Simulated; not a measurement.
Take SnO in the litharge type structure (space group P4/nmm, No. 129) as the base.

```yaml
crystal:
  lattice:
    - [3.79339, 0.00000, 0.00000]
    - [0.00000, 3.79339, 0.00000]
    - [0.00000, 0.00000, 4.76431]
  atoms:
    - { symbol: Sn, position: [0.50000, 0.00000, 0.24059] }
    - { symbol: Sn, position: [0.00000, 0.50000, 0.75941] }
    - { symbol: O, position: [0.00000, 0.00000, 0.00000] }
    - { symbol: O, position: [0.50000, 0.50000, 0.00000] }
```

Cartesian axes are those of the cell as printed.

Computed with plane-wave PAW DFT at the r2SCAN+rVV10 level (unnamed code 500 eV), spin-orbit coupling left out.

One change was made to it. Results:

```tsv
quantity	base	after
gap character	indirect, Γ → M	indirect, Γ → C₂
energy relative to the base (free energy F)	0 meV/atom	+1.3 meV/atom
space group	P4/nmm (No. 129)	P2_1/m (No. 11)
shortest interatomic distance	221.6 pm	221.4 pm
band gap	under 0.05 eV	under 0.05 eV
```

**Question.** Name the change that was made.
A. 5 GPa uniaxial tension along x
B. tensor shear ε_yz = +1.38 %
C. uniaxial strain ε_xx = −0.65 %
D. biaxial strain −0.73 %, plane normal [001]

**Answer.** B, tensor shear ε_yz = +1.38 %. For comparison, the band gap in the other runs: biaxial strain −0.73 %, plane normal [001] gives zero; 5 GPa uniaxial tension along x gives 0.43 eV; uniaxial strain ε_xx = −0.65 % gives zero.

For the runs without a gap the 9×9×7 k-mesh is rough: anisotropic stresses are uncertain by several tenths of a GPa, and small strain energies follow. Only the symmetry that the load breaks is released, and stability is untested. Whether a small gap is open or closed can change with the level of theory. Labels are those of the standard path for the cell's own space group.
